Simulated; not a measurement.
**How the smallest direct gap on the k points sampled of Na₃OBr (Pm-3m, No. 221; start mp-985586) moves with the method**

No measured value is used here.

```csv
level (code),value (eV)
LDA,1.86
PBEsol,1.94
PBEsol+SOC,1.92
r²SCAN,2.60
r²SCAN+SOC,2.58
HSE06+SOC,3.34
PBE0,4.07
r²SCAN0,4.45
G0W0@PBEsol,3.91 ± 0.009
```

Computed values are for a static lattice. Spin–orbit coupling is included only where a level's name says +SOC; with heavier elements it mostly lowers gaps and can invert bands.  A ± on a computed value is a rough bar: the spread of its extrapolation, a floor set from checks against published values, or a statistical error. G0W0@PBEsol: a quasiparticle level at a band edge is in doubt. Values are at the PBEsol cell. Cutoffs and k meshes differ between the levels. The program's density-functional and Hartree–Fock values are scalar-relativistic unless marked +SOC, with PAW data made under PBE.

A start named mp-… is a Materials Project structure, which can be a computed phase never made.

The program is a first-principles code.
